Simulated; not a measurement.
Where the default PAW files enter, the runs use the earlier of the program's two default sets.

```
MoSe2
1.0
    3.27701     0.00000     0.00000
   -1.63850     2.83797     0.00000
    0.00000     0.00000    12.72467
Mo Se
2 4
Direct
  0.66667   0.33333   0.75000
  0.33333   0.66667   0.25000
  0.33333   0.66667   0.88155
  0.66667   0.33333   0.11845
  0.66667   0.33333   0.38155
  0.33333   0.66667   0.61845
```

Space group of this cell: P6_3/mmc. The cell was relaxed by PBE-D3(BJ); by r2SCAN its mean pressure is 2.6 GPa.

Transport runs along the normal of the first two printed cell vectors, the (001) plane of the conventional cell.

No gap correction and no spin-orbit coupling; mid-gap is the computed energy nearest the middle.

Problem. Give the band gap and the smallest decay constant κ at mid-gap that r2SCAN run with an electronic-structure code yields.

Solution. Gap 0.89 eV on a 12×12×4 mesh; κ = 0.199 1/Å, at (0.167, 0.167) of the in-plane reciprocal vectors. At the zone centre the slowest state has κ = 0.52 1/Å.
